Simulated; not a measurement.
KNbO3: response to strain

The parent structure is KNbO$_{3}$ in the cubic perovskite structure (space group Pm-3m, No. 221; a = 3.986 Å). Axes: x, y, z lie along the cube axes.

Strains are applied to the cell and any free atomic positions relax; under biaxial strain the out-of-plane vector relaxes too; under stress the whole cell relaxes.

Computed with Kohn–Sham DFT with the PBEsol functional, run with PAW and 420 eV plane waves, without spin-orbit coupling.

Candidates:
(a) biaxial strain +2.70 %, plane normal [001], relaxed out of plane
(b) tensor shear ε_xy = +0.79 %
(c) uniaxial stress, 2 GPa tension along x

Base values:

The smallest direct gap is 2.18 eV.

Q: Order them by smallest direct gap, highest first.

A: (c) uniaxial stress, 2 GPa tension along x (2.17 eV), (b) tensor shear ε_xy = +0.79 % (2.13 eV), (a) biaxial strain +2.70 %, plane normal [001], relaxed out of plane (2.07 eV)

Stability under load was not tested beyond the relaxation. Many cubic perovskites are stable only at high temperature; tilts and polar distortions were not tested. This is not the structure that KNbO3 has at room temperature and ambient pressure.
